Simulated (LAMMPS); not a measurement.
Molecular dynamics of Mo (bcc), 1024 atoms, at 1740 K and 0 GPa, heated as the crystal.

All values are model results, not measurements: classical MD, pair style meam, file MoCoNiVFeAlCr_2nn.meam, run in LAMMPS.

```
Property                                                                           Result
---------------------------------------  ------------------------------------------------
state found                                           crystal; no diffusion seen in 30 ps
density                                                             9.8560 ± 0.0007 g/cm³
volume per atom                                                         16.166 ± 0.001 Å³
enthalpy per atom                                                     -6.3164 ± 0.0004 eV
first peak of g(r)                                                     2.74 Å, height 4.0
coordination number                                              14.0 (counted to 3.86 Å)
most common Mo-Mo-Mo angle               in the 3° bin centred on 55.5° (mean of all 96°)
mean frequency of the velocity spectrum                                           6.4 THz
cost                                                       around 17 core-minutes (rough)
```

Potential: file MoCoNiVFeAlCr_2nn.meam of the LAMMPS distribution; its header cites Wang, J., Kwon, H., Kim, H.S. et al. A neural network model for high entropy alloy design. npj Comput Mater 9, 60 (2023).

States go by the mean squared displacement: a species diffuses where it passes 1.5 Å², still rises and gives D over 1e-6 cm²/s; a crystal has left its structure where atoms lie 0.35 Å off their sites on average or a cubic box changes its shape by 3 %.

The ± values are statistical; the model's systematic error is not in them.

| r (Å) | g(r) |
|---|---|
| 2.300 | 0.000 |
| 2.340 | 0.005 |
| 2.380 | 0.011 |
| 2.420 | 0.074 |
| 2.460 | 0.250 |
| 2.500 | 0.538 |
| 2.540 | 1.20 |
| 2.580 | 2.00 |
| 2.620 | 2.81 |
| 2.660 | 3.41 |
| 2.700 | 3.87 |
| 2.740 | 3.98 |
| 2.780 | 3.85 |
| 2.820 | 3.50 |
| 2.860 | 2.99 |
| 2.900 | 2.57 |
| 2.940 | 2.15 |
| 2.980 | 1.96 |
| 3.020 | 1.87 |
| 3.060 | 1.84 |
| 3.100 | 1.87 |
| 3.140 | 1.84 |
| 3.180 | 1.87 |
| 3.220 | 1.74 |
| 3.260 | 1.46 |
| 3.300 | 1.31 |
| 3.340 | 1.03 |
| 3.380 | 0.799 |
| 3.420 | 0.598 |
| 3.460 | 0.434 |
| 3.500 | 0.340 |
| 3.540 | 0.214 |
| 3.580 | 0.154 |
| 3.620 | 0.108 |
| 3.660 | 0.076 |
| 3.700 | 0.043 |
| 3.740 | 0.023 |
| 3.780 | 0.021 |
| 3.820 | 0.011 |
| 3.860 | 0.010 |
| 3.900 | 0.011 |
| 3.940 | 0.024 |
| 3.980 | 0.030 |
| 4.020 | 0.050 |
| 4.060 | 0.090 |
| 4.100 | 0.149 |
| 4.140 | 0.216 |
| 4.180 | 0.352 |
| 4.220 | 0.512 |
| 4.260 | 0.698 |
| 4.300 | 0.911 |
| 4.340 | 1.15 |
| 4.380 | 1.34 |
| 4.420 | 1.54 |
| 4.460 | 1.65 |
| 4.500 | 1.69 |
| 4.540 | 1.63 |
| 4.580 | 1.55 |
| 4.620 | 1.30 |
| 4.660 | 1.14 |
| 4.700 | 0.923 |
| 4.740 | 0.701 |
| 4.780 | 0.559 |
| 4.820 | 0.474 |
| 4.860 | 0.439 |
| 4.900 | 0.471 |
| 4.940 | 0.567 |
| 4.980 | 0.734 |
| 5.020 | 1.00 |
| 5.060 | 1.24 |
| 5.100 | 1.57 |
| 5.140 | 1.89 |
| 5.180 | 2.22 |
| 5.220 | 2.45 |
| 5.260 | 2.61 |
| 5.300 | 2.71 |
| 5.340 | 2.71 |
| 5.380 | 2.59 |
| 5.420 | 2.39 |
| 5.460 | 2.18 |
| 5.500 | 1.90 |
| 5.540 | 1.64 |
| 5.580 | 1.34 |
| 5.620 | 1.06 |
| 5.660 | 0.819 |
| 5.700 | 0.611 |
| 5.740 | 0.456 |
| 5.780 | 0.323 |
| 5.820 | 0.226 |
| 5.860 | 0.154 |
| 5.900 | 0.113 |
| 5.940 | 0.089 |
| 5.980 | 0.083 |
| 6.020 | 0.095 |
| 6.060 | 0.120 |
| 6.100 | 0.158 |
| 6.140 | 0.206 |
| 6.180 | 0.253 |
| 6.220 | 0.299 |
| 6.260 | 0.340 |
| 6.300 | 0.383 |
| 6.340 | 0.404 |
